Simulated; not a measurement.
Input and output of a self-consistent single point for GaAs (F-43m, 2 atoms in the cell) (unnamed code).

Computed with PBE, PAW files (plane waves; the unnamed code).

The change in words: lattice scaled by 0.98. Reference geometry:
```
GaAs
1.0
    0.00000     2.93460     2.93460
    2.93460     0.00000     2.93460
    2.93460     2.93460     0.00000
Ga As
1 1
Direct
  0.00000   0.00000   0.00000
  0.25000   0.25000   0.25000
```

Reference input (self-consistent single point, DFT, PBE, plane waves, PAW files): kpoints.mp_grid.grid = 7 7 7; hamiltonian.xc = pbe; hamiltonian.pseudopotentials = {kind: paw} (the program's default PAW files); scf.occupations.method = gaussian; scf.occupations.width = 0.0147 Ry. This run's input differs from it in these lines:

```diff
@@ -2,5 +2,5 @@
   lattice:
-    - [0.000000, 2.934604, 2.934604]
-    - [2.934604, 0.000000, 2.934604]
-    - [2.934604, 2.934604, 0.000000]
+    - [0.000000, 2.875912, 2.875912]
+    - [2.875912, 0.000000, 2.875912]
+    - [2.875912, 2.875912, 0.000000]
   atoms:
```

Output (repeated stretches shortened):

```
SCF iter   1: F=—  HF=-8639.944661 eV  |F-HF|=—  |Δ(HF+E_count)|=         —  Δρ=4.22e-2  dr2=4.65e-1  ethr=3.10e-3  ⟨swp⟩=5.0  Hψ=1640  notcnv=0
all-band conjugate gradients solve this SCF's bands
preconditioner: auto → none
SCF iter   2: F=—  HF=-8639.876210 eV  |F-HF|=—  |Δ(HF+E_count)|=   6.85e-2  Δρ=1.79e-2  dr2=8.59e-2  ethr=1.66e-3  ⟨swp⟩=2.0  Hψ=598  notcnv=0
SCF iter   3: F=—  HF=-8639.871459 eV  |F-HF|=—  |Δ(HF+E_count)|=   4.75e-3  Δρ=6.09e-3  dr2=1.13e-2  ethr=3.07e-4  ⟨swp⟩=2.0  Hψ=620  notcnv=0
SCF iter   4: F=—  HF=-8639.862495 eV  |F-HF|=—  |Δ(HF+E_count)|=   8.96e-3  Δρ=8.82e-4  dr2=1.24e-4  ethr=4.02e-5  ⟨swp⟩=2.0  Hψ=541  notcnv=0
SCF iter   5: F=—  HF=-8639.862587 eV  |F-HF|=—  |Δ(HF+E_count)|=   9.19e-5  Δρ=2.38e-4  dr2=1.99e-5  ethr=4.43e-7  ⟨swp⟩=2.0  Hψ=641  notcnv=0
SCF iter   6: F=—  HF=-8639.862588 eV  |F-HF|=—  |Δ(HF+E_count)|=   3.07e-7  Δρ=7.05e-5  dr2=1.34e-6  ethr=7.12e-8  ⟨swp⟩=2.0  Hψ=641  notcnv=0
SCF iter   7: F=-8639.862588 eV  HF=-8639.862588 eV  |F-HF|=3.07e-8  |Δ(HF+E_count)|=   1.11e-8  Δρ=9.95e-6  dr2=3.71e-8  ethr=3.57e-10  ⟨swp⟩=3.4  Hψ=1732  notcnv=0
SCF 1 converged in 7 iterations: F = -8639.862588 eV  dr2 = 3.71e-8
Free energy (F): -8639.862588 eV
Internal energy: -8639.861576 eV  (E = F + TS)
E sigma→0 (E₀):  -8639.862082 eV
Entropy (-TS):   -0.001012 eV (-0.506 meV/atom)
Fermi energy:    7.398923 eV
--- Forces (eV/Å), atoms counted from 1 ---
  atom   1  Ga    -0.00000000     0.00000000    -0.00000000
  atom   2  As    -0.00000000     0.00000000    -0.00000000
--- Stress (GPa, compression-positive) ---
       -0.158206      -0.000000      -0.000000
       -0.000000      -0.158206       0.000000
       -0.000000       0.000000      -0.158206
  P = ⅓ Tr σ = -0.1582 GPa (-1.582 kbar)
  The stress holds the Pulay correction. Without it, at fixed plane waves, as pw.x and ABINIT print it: P = -0.1898 GPa
```

The run converged in 7 iterations. Against the reference run the free energy goes down by 16.6 meV/atom and the pressure goes from -3.26 to -0.16 GPa.

The starting cell comes from a database of computed structures (which also holds hypothetical and non-ambient phases and stackings), without a prior relaxation at this level. Its lattice was rescaled by a random factor within 2.5 % of one. For this run, on top of that: lattice scaled by 0.98. The unnamed code's pressure includes its estimate of the finite-basis (Pulay) stress. A gap is left out here, as mesh or smearing make it unsure.

Keys are those of the unnamed code.
